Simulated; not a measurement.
**NbAs: response to strain**

The reference is NbAs (space group I4_1md, No. 109; relaxed with 0.1 eV smearing).

```
CELL_PARAMETERS angstrom
     -1.73693     1.73693     5.87465
      1.73693    -1.73693     5.87465
      1.73693     1.73693    -5.87465
ATOMIC_POSITIONS crystal
  Nb 0.99889 0.99889 0.00000
  Nb 0.74889 0.24889 0.50000
  As 0.41711 0.41711 0.00000
  As 0.16711 0.66711 0.50000
```

Cartesian axes are those of the cell as printed.

Strains are applied to the cell and any free atomic positions relax; under biaxial strain the out-of-plane vector relaxes too.

Level of theory: DFT with PBE, PAW potentials and a 420 eV plane-wave cutoff, no spin-orbit coupling.

Notes on the quantities. pressure: mean of the normal stresses, compression positive; energy relative to the base: free energy F.

```csv
case,pressure,shortest interatomic distance,energy relative to the base
base,0.0 GPa,2.631 Å,0 meV/atom
"biaxial strain +1.94 %, plane normal [001], relaxed out of plane",-3.7 GPa,2.642 Å,+12 meV/atom
isotropic strain −2.35 %,13.6 GPa,2.572 Å,+49 meV/atom
isotropic strain +0.15 %,-0.7 GPa,2.635 Å,+0.2 meV/atom
isotropic strain +0.95 %,___,2.655 Å,___
isotropic strain +1.79 %,-7.7 GPa,2.676 Å,+24 meV/atom
uniaxial strain ε_xx = +4.87 %,-7.2 GPa,2.655 Å,+32 meV/atom
```

What belongs in the blanks?


- isotropic strain +0.95 %, pressure: -4.3 GPa
- isotropic strain +0.95 %, energy relative to the base: +7.1 meV/atom

Stability against distortions was not tested. All final runs are without spin polarisation.
